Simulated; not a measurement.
**InP: alloy series**

The parent structure is InP in the zinc blende structure (space group F-43m, No. 216; a = 5.907 Å).

The other end (x = 1) is AlIn in the zinc blende structure (space group F-43m, No. 216; a hypothetical phase, not in the database extracts checked): 31.04 Å³/atom, gap zero; this end may not be an ambient phase.

Al replaces a fraction x of P; each row is one arrangement (x, atoms in the cell, starting space group or random), fully relaxed.

The values are results of r2SCAN, no SOC, not measurements.

Candidates:
(a) x(Al) = 0.5, 4 atoms, P-4m2
(b) x(Al) = 0.75, 8 atoms, Cm
(c) x(Al) = 0.25, 8 atoms, Amm2

Notes on the quantities. deviation of the volume from the linear: Vegard-type) interpolation.

Order them by deviation of the volume from the linear, lowest first.

(b) x(Al) = 0.75, 8 atoms, Cm (-15.1 %), (a) x(Al) = 0.5, 4 atoms, P-4m2 (-3.2 %), (c) x(Al) = 0.25, 8 atoms, Amm2 (-0.3 %)

These are small ordered cells, not random alloys; other orderings at the same x differ. Whether these cells are dynamically stable was not tested. All final runs are without spin polarisation. Under x(Al) = 0.5, 4 atoms, P-4m2 and x(Al) = 0.75, 8 atoms, Cm the cell changed shape so far that it is another structure.
